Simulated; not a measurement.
Base system: CsPbBr$_{3}$ in the cubic perovskite structure (space group Pm-3m, No. 221).

```xyz
5
Lattice="6.0028 0.0000 0.0000 0.0000 6.0028 0.0000 0.0000 0.0000 6.0028" Properties=species:S:1:pos:R:3 pbc="T T T"
Cs     0.0000     0.0000     0.0000
Pb     3.0014     3.0014     3.0014
Br     0.0000     3.0014     3.0014
Br     3.0014     3.0014     0.0000
Br     3.0014     0.0000     3.0014
```

Cartesian axes are those of the cell as printed.

Level of theory: PBE/PAW, no spin-orbit coupling.

Strains are applied to the cell and any free atomic positions relax; under biaxial strain the out-of-plane vector relaxes too.

One change was made to it. Results:

The hole mass goes from 0.18 mₑ (at R) to 0.18 mₑ out of plane, 0.13 mₑ in plane (at R); the energy goes up by 20 meV/atom.

Problem. Name the change that was made.
A) biaxial strain −0.70 %, plane normal [001], relaxed out of plane
B) isotropic strain +3.38 %
C) biaxial strain +4.86 %, plane normal [001], relaxed out of plane
D) biaxial strain −3.69 %, plane normal [001], relaxed out of plane

Solution. D, biaxial strain −3.69 %, plane normal [001], relaxed out of plane. For comparison, the energy relative to the base in the other runs: biaxial strain −0.70 %, plane normal [001], relaxed out of plane gives +0.6 meV/atom; biaxial strain +4.86 %, plane normal [001], relaxed out of plane gives +25 meV/atom; isotropic strain +3.38 % gives +23 meV/atom.

With Pb present, leaving out spin-orbit coupling can change the band edges. The levels and masses belong to the bands next to the band gap. Effective masses come from finite differences of ±0.01 Å⁻¹. No phonon test of stability was made. Many cubic perovskites are stable only at high temperature; tilts and polar distortions were not tested. This is not the structure that CsPbBr3 has at room temperature and ambient pressure.
